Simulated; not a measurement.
Start from ZnSiP2 in the chalcopyrite structure (space group I-42d, No. 122; a = 5.378 Å, c = 10.466 Å). Axes: x, y, z lie along a, b, c of the conventional cell.

Structures relaxed with Kohn–Sham DFT with the r2SCAN functional, run with PAW and 500 eV plane waves, no spin-orbit coupling.

Base:

Simulated powder pattern, Cu Kα1, λ = 1.54056 Å (kinematic, ideal powder, no thermal factors, no anomalous dispersion; the 14 strongest lines at most, above 2 %, up to 2θ = 90°):

```tsv
2θ (°)	I/Imax (%)	hkl
18.53	14	(101)
29.00	100	(112)
30.52	6.9	(103)
33.29	3.8	(200)
38.37	7.8	(211)
45.79	3.2	(213)
47.80	22	(220)
48.51	42	(204)
56.89	27	(312)
58.13	13	(116)
69.91	6.6	(400)
77.41	5.2	(332)
78.48	10	(316)
89.66	14	(424)
```

After one change:

Simulated powder pattern, Cu Kα1, λ = 1.54056 Å (kinematic, ideal powder, no thermal factors, no anomalous dispersion; the 14 strongest lines at most, above 2 %, up to 2θ = 90°):

```csv
2θ (°),I/Imax (%)
17.79,6.7
18.53,6.2
28.52,100
46.53,23
47.25,22
48.51,20
54.34,15
56.61,13
57.86,12
75.24,5.3
76.33,5.2
78.25,4.9
85.92,7.0
88.72,6.6
```

Question: What was done to the base?
(A) biaxial strain −3.56 %, plane normal [001], relaxed out of plane
(B) isotropic strain +3.93 %
(C) uniaxial stress, 8 GPa compression along z
(D) uniaxial strain ε_xx = +5.37 %

Answer: D, uniaxial strain ε_xx = +5.37 %. Its volume per atom is 19.93 Å³ against 18.92 Å³, and its space group is I2_12_12_1 (No. 24).

Stability under load was not tested beyond the relaxation.
